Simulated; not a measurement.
Consider the following.

```xyz
2
Lattice="0.0000 2.8104 2.3572 2.8104 0.0000 2.3572 2.8104 2.8104 0.0000" Properties=species:S:1:pos:R:3 pbc="T T T"
Zn     0.0000     0.0000     0.0000
S      1.4052     1.4052     1.1786
```

Computed with PBE with spin-orbit coupling, rigid bands (plane waves, PAW). Condition of this run: uniaxial stress along [001] of 5 GPa (compression positive) (the target of the relaxation). Geometry: cell and atoms relaxed with PBEsol, then loaded as said.

Problem. What conductivity effective mass do dilute holes have at 300 K?

Solution. 0.78 (x), 0.78 (y), 0.31 (z) mₑ.

Problem. What conductivity effective mass do dilute electrons have at 300 K?

Solution. 0.187 mₑ.

Problem. And the band gap?

Solution. 2.01 eV at this level; semilocal functionals usually fall short of the measured gap.

Rigid bands, one relaxation time for all states, no polarons. Geometry: cell and atoms relaxed with PBEsol.
